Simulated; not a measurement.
# Step by step: energy of configuration A over configuration B

Subject: the energy of configuration A over configuration B. The value is E(A) − E(B).

A: a supercell of 216 sites of Si (diamond, Fd-3m) with two empty Si sites amid 4 Si; Si off the lattice sites (4 Si at 2.34–2.57 Å); two times Si off the lattice sites (4 Si at 2.32–2.60 Å); Si off the lattice sites (9 Si at 2.44–2.91 Å) and more; the closest two of these centres are 1.4 Å apart, the farthest 10.7 Å; spin state with PBE: run without spin.

B: a supercell of 216 sites of Si (diamond, Fd-3m) with one empty Si site amid 4 Si; two times Si off the lattice sites (9 Si at 2.53–2.87 Å); two times Si off the lattice sites (9 Si at 2.51–2.85 Å); the closest two of these centres are 1.5 Å apart, the farthest 2.5 Å; spin state with PBE: run without spin.

The program with PAW potentials; structures come from PBE relaxations, nuclei static, no net charge. The program runs with its PAW set soft_1. Other levels take these structures. The lattices are those relaxed with PBE, so at other levels the solids can be strained, which adds to the spread. Larger cells are relaxed from a start prepared with the learned potential CHGNet till forces fall under 0.03 eV/Å, which some starts already meet. A dispersion term (D3(BJ), or D4 for r2SCAN) was computed beside these levels and is taken off wherever the name lacks it. Space groups of crystals are read within 0.01 Å. Cell A has symmetry Cmm2 within 0.02 Å and got no random move, so less symmetric positions, which may lie lower, weren't tried. Cell B has symmetry Cmm2 within 0.02 Å and got no random move, so less symmetric positions, which may lie lower, weren't tried.

Total energies of the cells in eV, at zero smearing width. They compare only within one column; the weights balance every element.

| cell | atoms | weight | r2SCAN | r2SCAN+D4 |
|---|---|---|---|---|
| A: Si:5 Si_i + 2 V_Si | 219 | +1 | -139941.75023 | -139967.68521 |
| B: Si:4 Si_i + V_Si | 219 | −1 | -139945.44592 | -139971.39359 |

r2SCAN: (-139941.75023) − (-139945.44592) = 3.696 eV.

r2SCAN+D4: (-139967.68521) − (-139971.39359) = 3.708 eV.
